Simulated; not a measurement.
Reference: ZnTe (F-43m), PBEsol with spin-orbit coupling, rigid bands (plane waves, PAW); axes and stresses refer to this cell.

```
CELL_PARAMETERS angstrom
      0.00000     3.03301     3.03301
      3.03301     0.00000     3.03301
      3.03301     3.03301     0.00000
ATOMIC_POSITIONS crystal
  Zn 0.50000 0.50000 0.50000
  Te 0.25000 0.25000 0.25000
```

The hole conductivity mass comes out as 0.46 mₑ. The band gap is 0.95 eV and the Seebeck coefficient, n-type 1e19 cm⁻³ is -57 μV/K.

### Question
Change: hydrostatic pressure -2 GPa. What happens to hole conductivity mass, band gap, Seebeck coefficient, n-type 1e19 cm⁻³?

### Answer
hole conductivity mass goes up to 0.50 mₑ; band gap shrinks to 0.75 eV; Seebeck coefficient, n-type 1e19 cm⁻³ decreases in size to -52 μV/K.

### Question
Change: hydrostatic pressure 10 GPa. What happens to hole conductivity mass, band gap, Seebeck coefficient, n-type 1e19 cm⁻³?

### Answer
hole conductivity mass decreases to 0.36 mₑ; band gap increases to 1.49 eV; Seebeck coefficient, n-type 1e19 cm⁻³ increases in size to -334 μV/K.

Masses are for dilute carriers at 300 K, harmonic means over directions unless an axis is named. Seebeck coefficients are for the stated density at 300 K, with one relaxation time for all states and whether or not that doping can be reached. Stresses and pressures are the targets of the relaxation.  The structure type is held under load, also where the real crystal would transform.
